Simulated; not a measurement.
# Cr3Ru, response to strain

The parent structure is Cr₃Ru in the A15 (Cr3Si type) structure (space group Pm-3n, No. 223; a = 4.572 Å; non-magnetic; a cell from a computed database, its experimental status unchecked). Axes: x, y, z lie along the cube axes.

Strains are applied to the cell and any free atomic positions relax.

Method: Kohn–Sham DFT with the PBEsol functional, run with PAW and 420 eV plane waves, no SOC.

Notes on the quantities. pressure: mean of the normal stresses, compression positive; energy relative to the base: free energy F.

```
variant                                space group  pressure  shortest interatomic distance  energy relative to the base
------------------------------  ------------------  --------  -----------------------------  ---------------------------
base                               Pm-3n (No. 223)   0.0 GPa                        2.286 Å                   0 meV/atom
uniaxial strain ε_zz = −3.07 %  P4_2/mmc (No. 131)       ___                        2.216 Å                 +18 meV/atom
uniaxial strain ε_zz = −1.16 %  P4_2/mmc (No. 131)   3.5 GPa                            ___                +2.4 meV/atom
tensor shear ε_xz = +0.62 %          Cccm (No. 66)   0.0 GPa                        2.286 Å                +0.6 meV/atom
```

Q: What belongs in the blanks?

A: 
- uniaxial strain ε_zz = −3.07 %, pressure: 9.9 GPa
- uniaxial strain ε_zz = −1.16 %, shortest interatomic distance: 2.259 Å

Without a gap, meshes like the base's 10×10×10 leave anisotropic stresses uncertain by several tenths of a GPa, and small strain energies with them. Whether these cells are dynamically stable was not tested. Seeded moments were not kept for the base. The final runs are not spin-polarised.
